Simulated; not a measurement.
# silicon: the defect N on the Si site (N_Si)

All values below come from PBE, PAW (plane waves to 420 eV). The supercell holds 64 host sites (2×2×2 repeats of the unit cell), with a 2×2×2 shifted k-point sampling for the final energies. Site at the start: the Si site. Energies of charged states are corrected for periodic images (point charge plus alignment at distant sites). Dielectric constants: PBE linear response of the host. Host gap at this level: 0.61 eV. Finite-size and sampling errors can reach tenths of an eV here. The semilocal functional narrows the gap, so deep levels can fall outside it. Spin–orbit coupling is left out. Each state is the lowest found from its start.

Formation energies E_f are given with the Fermi level at the valence-band maximum. Chemical conditions: impurity bounded by its compound with the host (Δμ(Si) = 0.00 eV, Δμ(N) = -1.86 eV, bounded by beta Si3N4; only phases computed here count, gases as isolated molecules at 0 K). Reference phases: N: N2 molecule in a box, Si: silicon.

```
charge         moment (μB)  point group  largest move off a lattice site (Å)  image correction with alignment (eV)  E_f, impurity bounded by its compound with the host (eV)
------  ------------------  -----------  -----------------------------------  ------------------------------------  --------------------------------------------------------
+1†     not spin-polarised            –                                 0.32                                  0.04                                                         –
0                      1.0           Td                                 0.32                                  0.00                                                      3.58
−1†     not spin-polarised            –                                 0.32                                  0.19                                                         –
```

† No formation energy or transition level is given for these states. For charge −1 the level lies within 0.1 eV of a band edge or past it.

Point groups are those of the whole cell at tolerances of 0.03 and 0.1 Å ("near" where only the looser one holds); none is given for the states marked †. In the neutral state N stayed on the lattice site, so the Td label and E_f belong to the on-centre form. In experiment, neutral substitutional N in silicon sits off centre (C3v); that form is not covered here.

Flagged in the runs: a doubtful potential alignment.

All states together cost very roughly 50 core-minutes.
